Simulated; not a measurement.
Consider the energy of one form of B over another. The value is E(A) − E(B), in meV per atom.

A: B (Cmce), 4 atoms in the cell; this is a structure built by hand that this text hasn't matched to a measured one, k-point mesh 14×14×10 on the run's own vectors.
```
B
1.0
   -2.93717     0.00000     0.00000
    1.46858    -2.66236     0.00000
    0.00000     0.00000     3.26430
B
4
Direct
  0.84409   0.68818   0.09011
  0.65591   0.31182   0.59011
  0.34409   0.68818   0.40989
  0.15591   0.31182   0.90989
```

B: B (R-3m), 12 atoms in the cell, k-point mesh 8×8×8 on the run's own vectors.
```
B
1.0
   -2.44932     4.24234     0.00000
   -4.89863     0.00000     0.00000
   -2.44932     1.41411     4.18209
B
12
Direct
  0.65407   0.01028   0.32537
  0.34593   0.98972   0.67463
  0.01028   0.01028   0.32537
  0.98972   0.98972   0.67463
  0.01028   0.65407   0.32537
  0.98972   0.34593   0.67463
  0.63062   0.22103   0.92732
  0.36938   0.77897   0.07268
  0.22103   0.22103   0.92732
  0.77897   0.77897   0.07268
  0.22103   0.63062   0.92732
  0.77897   0.36938   0.07268
```

Plane-wave PAW calculations with the program, its default PAW set, cutoff 420 eV. The structures are at rest with PBE. Neutral cells; Fermi-Dirac smearing of at most 0.05 eV in the solids, energies taken to zero width. A dispersion term (D3(BJ), or D4 for r2SCAN) was computed beside these levels and is taken off wherever the name lacks it. No zero-point or thermal terms. The structures are the rest points that the relaxations reached, not proven lowest. No phonons were computed, so the higher form may be unstable once its symmetry is let go.

Question: Give the value at the level PBE.

Answer: 273 meV/atom for A less B, so B (R-3m) (B) lies lower.
